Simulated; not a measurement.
A (111) superlattice of 4 double layers of GaP and 5 of InP (both in the zinc blende type), in-plane lattice that of InP; the cell holds Ga4P9In5. The layers are 12.4 Å (GaP) and 17.2 Å (InP) thick, and the averaged potential energy of an electron has a slope of -2.4 MV/cm × e in GaP.

All values below come from PBE (plane waves to 420 eV, PAW). Scalar-relativistic, without spin–orbit coupling. Its k-point mesh 9×9×1, Fermi–Dirac width 0.01 eV.

Q: What slope does periodicity ask of InP, and what drop builds up across GaP?

A: The potential must return over a period, so the slope in InP is −(-2.4) × 12.4 / 17.2 = +1.7 MV/cm × e if the steps at the two interfaces cancel; the supercell shows +1.8. The drop across GaP is 0.30 eV.
